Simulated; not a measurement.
**A computed series for BP: thickness series**

Consider BP in the zinc blende structure (space group F-43m, No. 216; a = 4.548 Å). Axes: x, y, z lie along the cube axes.

Free-standing slabs (2 atom(s) a layer) normal to [110] with 15 Å of vacuum; in-plane cell held at bulk.

Levels (PAW, earlier PAW set): PBE (420 eV, no spin-orbit coupling); r2SCAN (500 eV, spin-orbit coupling left out).

The base cell above is that of PBE; each level relaxes its own structures.

```json
[
 {"case": "1 layer", "band gap, PBE": "zero", "band gap, r2SCAN": "zero"},
 {"case": "2 layers", "band gap, PBE": "1.37 eV", "band gap, r2SCAN": "1.64 eV"},
 {"case": "3 layers", "band gap, PBE": "zero", "band gap, r2SCAN": "zero"},
 {"case": "4 layers", "band gap, PBE": "0.63 eV", "band gap, r2SCAN": "0.87 eV"},
 {"case": "5 layers", "band gap, PBE": "0.55 eV", "band gap, r2SCAN": "0.78 eV"},
 {"case": "6 layers", "band gap, PBE": "0.50 eV", "band gap, r2SCAN": "0.73 eV"},
 {"case": "7 layers", "band gap, PBE": "0.24 eV", "band gap, r2SCAN": "0.48 eV"}
]
```

The two levels differ by at most about 0.27 eV. They put the cases in the same order.

The slabs with 1 and 3 layers kept the mirror symmetry of the bulk cut as they relaxed, so the single layer stayed flat. It is a row of separate zigzag B–P chains, in which each atom has two neighbours, and not the honeycomb sheet of BP. Their zero gaps belong to these structures, and a distortion that breaks the symmetry could open a gap. No phonon test of stability was made. All final runs are without spin polarisation. A zero or small gap of BP can be the functional's error rather than a property of the material.
